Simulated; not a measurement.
A computed series for KBr: response to strain

Base system: KBr in the rock salt structure (space group Fm-3m, No. 225; a = 6.7055 Å).

Strains are applied to the cell and any free atomic positions relax.

Method: PBE, PAW, cutoff 420 eV, no spin-orbit coupling.

Notes on the quantities. energy relative to the base: free energy F.

```csv
isotropic strain (%),energy relative to the base (meV/atom)
-3,14.4
-2,6.2
-1,1.5
-0.5,0.4
0,0.0
1,1.4
1.5,3.0
2.5,?
3,11.5
```

Problem. Fit ΔE = Aε² + Bε³ (ε in %) to the rows shown and predict the withheld row.

Solution. Least squares on the printed values gives A = 1.44 and B = -0.054 meV/atom (largest residual 0.1 meV/atom); this predicts 8.1 meV/atom, and the run gives 8.1 meV/atom, in agreement.

No phonon test of stability was made.
